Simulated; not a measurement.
A computed series for Rh: response to strain

The reference is Rh in the fcc (Cu type) structure (space group Fm-3m, No. 225; relaxed with 0.1 eV smearing).

```
CELL_PARAMETERS angstrom
      0.00000     1.91600     1.91600
      1.91600     0.00000     1.91600
      1.91600     1.91600     0.00000
ATOMIC_POSITIONS crystal
  Rh 0.00000 0.00000 0.00000
```

Cartesian axes are those of the cell as printed.

Strains are applied to the cell and any free atomic positions relax; under biaxial strain the out-of-plane vector relaxes too.

All numbers come from PBE (PAW; 420 eV plane waves; no SOC).

Notes on the quantities. in-plane stress: mean in-plane stress (compression positive); energy relative to the base: free energy F.

```csv
case,ratio −ε⊥/ε∥,in-plane stress,energy relative to the base
base,–,–,0 meV/atom
"biaxial strain −3.00 %, plane normal [001], relaxed out of plane",0.91,+15.0 GPa,+37 meV/atom
"biaxial strain −2.50 %, plane normal [001], relaxed out of plane",0.91,+12.2 GPa,+26 meV/atom
"biaxial strain −2.00 %, plane normal [001], relaxed out of plane",0.90,+9.5 GPa,+16 meV/atom
"biaxial strain −1.50 %, plane normal [001], relaxed out of plane",0.89,+6.9 GPa,+8.9 meV/atom
"biaxial strain −0.50 %, plane normal [001], relaxed out of plane",–,+2.2 GPa,+1.0 meV/atom
"biaxial strain +1.00 %, plane normal [001], relaxed out of plane",0.88,-4.0 GPa,+3.6 meV/atom
"biaxial strain +1.50 %, plane normal [001], relaxed out of plane",0.88,-5.9 GPa,+8.0 meV/atom
"biaxial strain +2.50 %, plane normal [001], relaxed out of plane",0.88,-9.2 GPa,+21 meV/atom
"biaxial strain +3.00 %, plane normal [001], relaxed out of plane",0.88,-10.7 GPa,+30 meV/atom
```

No phonon test of stability was made. The final runs are not spin-polarised. Rh lies near a magnetic instability that expansion can trigger; it was not tested.
